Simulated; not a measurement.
MgO₂H₂ (P-3m1, No. 164) was calculated with BLYP (PAW).

Settings: plane-wave cutoff 520 eV, 12×12×8 k mesh (along the axes of the cell as run), Fermi–Dirac smearing 0.01 eV, scalar-relativistic PAW data made under PBE.

On both sides of the equilibrium volume: at 8.914 Å³/atom the pressure is 0.36 GPa and the direct gap at Γ 4.049 eV; at 9.278 Å³/atom they are -0.23 GPa and 3.837 eV. The fitted bulk modulus is 14.9 GPa.

Q: Work out the volume deformation potential of this gap and its pressure coefficient, in two ways.

A: a_V = dE_g/d ln V = (3.837 − 4.049)/ln(9.278/8.914) = -5.30 eV. Since dP = −B d ln V, dE_g/dP = −a_V/B = 356 meV/GPa. Straight from the pressures: (4.049 − 3.837)/(0.36 − (-0.23)) = 359 meV/GPa. At this level and over this range the gap at Γ widens under pressure.

Note: the cell is over a tenth larger than the published one: the level's own overestimate first of all, though another phase or state, or a fault of the published cell, is possible; the bulk modulus comes from volumes at which shape and atoms were relaxed.
